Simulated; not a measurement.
# Response to strain in Mg2Sn

The parent structure is Mg$_{2}$Sn in the cubic Laves (MgCu2 type) structure (space group Fd-3m, No. 227; a = 8.238 Å). This is a hypothetical, metallic form: real Mg$_{2}$Sn is a semiconductor with the antifluorite structure (Fm-3m), so the values here aren't those of the known compound. Axes: x, y, z lie along the cube axes.

Strains are applied to the cell and any free atomic positions relax; under biaxial strain the out-of-plane vector relaxes too.

Computed with PBEsol, no spin-orbit coupling.

Notes on the quantities. pressure: mean of the normal stresses, compression positive; energy relative to the base: free energy F.

```csv
change,space group,pressure,volume per atom,energy relative to the base
base,Fd-3m (No. 227),0.0 GPa,23.30 Å³,0 meV/atom
"biaxial strain +3.34 %, plane normal [001], relaxed out of plane",I4_1/amd (No. 141),-0.6 GPa,23.70 Å³,+3.9 meV/atom
isotropic strain −0.48 %,Fd-3m (No. 227),[?],22.96 Å³,[?]
isotropic strain +5.99 %,Fd-3m (No. 227),-5.0 GPa,27.74 Å³,+81 meV/atom
uniaxial strain ε_yy = −4.26 %,I4_1/amd (No. 141),2.0 GPa,22.30 Å³,+7.0 meV/atom
```

Complete the table.


- isotropic strain −0.48 %, pressure: 0.6 GPa
- isotropic strain −0.48 %, energy relative to the base: +0.6 meV/atom

Without a gap, meshes like the base's 10×10×10 leave anisotropic stresses uncertain by several tenths of a GPa, and small strain energies with them. Stability against distortions was not tested.
